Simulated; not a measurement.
# BaH₂ (space group P-3m1, No. 164)

```
BaH2
1.0
    4.03554     0.00000     0.00000
   -2.01777     3.49488     0.00000
    0.00000     0.00000     3.45877
Ba H
1 2
Cartesian
  0.00000   0.00000   0.00000
  0.00000   2.32992   1.27688
  2.01777   1.16496   2.18189
```

Method: PBE-D3(BJ)/PAW, no spin-orbit coupling. Settings: 9×9×10 k-points, 0.05 eV Fermi–Dirac smearing.

```yaml
volume_per_atom: 16.26 Å³
density: 4.74 g/cm³
band_gap: 0.71 eV, direct at Γ
electron_mass: 0.29, 1.4, 1.4 mₑ
hole_mass: 0.19, 0.19, 2.0 mₑ
total_energy: -1994.192 eV/atom (σ→0; compares only within this code and set-up)
```

Masses are band curvatures over ±0.01 Å⁻¹ around the edge. Relaxations can't break the symmetry they start with, and stability was not tested. The base is a generated model structure; BaH2 need not exist in this form.
